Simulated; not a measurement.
These are PBE (plane waves to 420 eV, PAW) values and carry that method's errors.

Plane-averaged electrostatic potential energy along the normal, in eV from the Fermi level, for H on the 1x1 (0001) surface of hexagonal WC (cut with top plane W), one in a 2x2 cell, started at the site 'hollow W-W-W':

```json
[
 {"z (Å)": "5.54", "V (eV)": "4.89"},
 {"z (Å)": "5.83", "V (eV)": "4.88"},
 {"z (Å)": "6.12", "V (eV)": "4.88"},
 {"z (Å)": "6.42", "V (eV)": "4.87"},
 {"z (Å)": "6.71", "V (eV)": "4.85"},
 {"z (Å)": "7.00", "V (eV)": "4.80"},
 {"z (Å)": "7.29", "V (eV)": "4.72"},
 {"z (Å)": "7.58", "V (eV)": "4.53"},
 {"z (Å)": "7.88", "V (eV)": "4.17"},
 {"z (Å)": "8.17", "V (eV)": "3.43"},
 {"z (Å)": "8.46", "V (eV)": "1.96"},
 {"z (Å)": "8.75", "V (eV)": "-0.93"},
 {"z (Å)": "9.04", "V (eV)": "-6.99"},
 {"z (Å)": "9.33", "V (eV)": "-14.80"},
 {"z (Å)": "9.62", "V (eV)": "-20.09"},
 {"z (Å)": "9.92", "V (eV)": "-20.33"},
 {"z (Å)": "10.21", "V (eV)": "-15.71"},
 {"z (Å)": "10.50", "V (eV)": "-9.55"},
 {"z (Å)": "10.79", "V (eV)": "-8.31"},
 {"z (Å)": "11.08", "V (eV)": "-10.03"},
 {"z (Å)": "11.38", "V (eV)": "-8.59"},
 {"z (Å)": "11.67", "V (eV)": "-6.95"},
 {"z (Å)": "11.96", "V (eV)": "-11.63"},
 {"z (Å)": "12.25", "V (eV)": "-18.27"},
 {"z (Å)": "12.54", "V (eV)": "-21.47"},
 {"z (Å)": "12.83", "V (eV)": "-19.41"},
 {"z (Å)": "13.12", "V (eV)": "-13.21"},
 {"z (Å)": "13.42", "V (eV)": "-7.45"},
 {"z (Å)": "13.71", "V (eV)": "-8.00"},
 {"z (Å)": "14.00", "V (eV)": "-9.81"},
 {"z (Å)": "14.29", "V (eV)": "-8.11"},
 {"z (Å)": "14.58", "V (eV)": "-7.55"},
 {"z (Å)": "14.88", "V (eV)": "-13.27"},
 {"z (Å)": "15.17", "V (eV)": "-19.45"},
 {"z (Å)": "15.46", "V (eV)": "-21.50"},
 {"z (Å)": "15.75", "V (eV)": "-18.29"},
 {"z (Å)": "16.04", "V (eV)": "-11.66"},
 {"z (Å)": "16.33", "V (eV)": "-7.02"},
 {"z (Å)": "16.62", "V (eV)": "-8.68"},
 {"z (Å)": "16.92", "V (eV)": "-10.15"},
 {"z (Å)": "17.21", "V (eV)": "-8.46"},
 {"z (Å)": "17.50", "V (eV)": "-9.72"},
 {"z (Å)": "17.79", "V (eV)": "-15.92"},
 {"z (Å)": "18.08", "V (eV)": "-20.60"},
 {"z (Å)": "18.38", "V (eV)": "-20.43"},
 {"z (Å)": "18.67", "V (eV)": "-15.26"},
 {"z (Å)": "18.96", "V (eV)": "-7.86"},
 {"z (Å)": "19.25", "V (eV)": "-2.08"},
 {"z (Å)": "19.54", "V (eV)": "1.30"},
 {"z (Å)": "19.83", "V (eV)": "2.99"},
 {"z (Å)": "20.12", "V (eV)": "3.80"},
 {"z (Å)": "20.42", "V (eV)": "4.19"},
 {"z (Å)": "20.71", "V (eV)": "4.38"},
 {"z (Å)": "21.00", "V (eV)": "4.47"},
 {"z (Å)": "21.29", "V (eV)": "4.51"},
 {"z (Å)": "21.58", "V (eV)": "4.53"},
 {"z (Å)": "21.88", "V (eV)": "4.54"},
 {"z (Å)": "22.17", "V (eV)": "4.55"},
 {"z (Å)": "22.46", "V (eV)": "4.55"},
 {"z (Å)": "22.75", "V (eV)": "4.55"},
 {"z (Å)": "23.04", "V (eV)": "4.55"},
 {"z (Å)": "23.33", "V (eV)": "4.55"},
 {"z (Å)": "23.62", "V (eV)": "4.55"}
]
```

Set-up: 29 atoms, 8.4 Å thick at the start under the adsorbate (thin: gaps and levels are the slab's own); mesh 6x6x1; 0.1 eV smearing; dipole correction on; 12 atoms held, the rest relaxed; held to the start's symmetry, so lower structures may exist; no spin, no spin-orbit, no U, no dispersion correction. At the end it is bonded to 3 W. In PBE it is, or lies within 0.03 eV of, the lowest of the starts that converged.

Question: The surface cell has an area of 29.58 Å². What dipole along the normal does the step between the two vacuum levels imply?

Answer: the top vacuum level lies 0.33 eV below the bottom one; p = −ε₀ A ΔV (ε₀ = 0.005526 e/(V·Å)) gives 0.05 e·Å a cell.
